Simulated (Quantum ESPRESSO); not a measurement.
## How a calculation on La (P-1, 2 atoms in the cell) responds to its settings

```xyz
2
Lattice="3.7610 0.0000 0.0000 -1.8805 3.2571 0.0000 0.0000 0.0000 6.1063" Properties=species:S:1:pos:R:3 pbc="T T T"
La    -0.0231     2.1731     1.5249
La     1.9036     1.0840     4.5814
```

Base run A: PBE, GBRV 1.5 ultrasoft (PBE) pseudopotentials run with Quantum ESPRESSO, self-consistent single point.

Its settings: ecutwfc = 40 Ry; ecutrho = 200 Ry; occupations = smearing; smearing = fd; degauss = 0.0099958 Ry; potentials = {La: la_pbe_v1.uspp.F.UPF}; K_POINTS = automatic 7 7 4 0 0 0; conv_thr = 1e-10 Ry; mixing_beta = 0.7.

The starting cell was generated: these elements placed on a structure prototype, without a prior relaxation; it need not be a known phase or ordering of this composition. Its atoms were displaced at random from the sites of space group no. 194.

ΔF is the free energy per atom less that of run A. 

| run | change | ΔF (meV/atom) | pressure (GPa) | largest force (eV/Å) |
|---|---|---|---|---|
| A | base | 0.00 | 0.60 | 0.006 |
| B | smearing: fd → gauss; degauss: 0.0099958 Ry → 0.0073499 Ry | 64.5 | 0.49 | 0.016 |
| C | smearing: fd → gauss; degauss: 0.0099958 Ry → 0.0147 Ry | 43.2 | 0.52 | 0.007 |
| D | degauss: 0.0099958 Ry → 0.0036749 Ry | 59.8 | 0.49 | 0.013 |
| E | degauss: 0.0099958 Ry → 0.02205 Ry | -209.3 | 1.18 | 0.013 |
| F | smearing: fd → mp; degauss: 0.0099958 Ry → 0.0073499 Ry | 73.3 | 0.47 | 0.023 |
| G | smearing: fd → mp; degauss: 0.0099958 Ry → 0.02205 Ry | 62.7 | 0.48 | 0.010 |
| H | smearing: fd → cold; degauss: 0.0099958 Ry → 0.0036749 Ry | 75.0 | 0.48 | 0.024 |
| I | smearing: fd → cold; degauss: 0.0099958 Ry → 0.0073499 Ry | 72.9 | 0.46 | 0.021 |
| J | occupations: smearing → tetrahedra_opt; smearing: fd → default; degauss: 0.0099958 Ry → default | 82.3 | 0.47 | 0.049 |

Run H against A: The free energy rises by 75.0 meV/atom, the pressure goes from 0.60 to 0.48 GPa and the largest force goes from 0.006 to 0.024 eV/Å.

Run D against A: The free energy rises by 59.8 meV/atom, the pressure goes from 0.60 to 0.49 GPa and the largest force goes from 0.006 to 0.013 eV/Å.
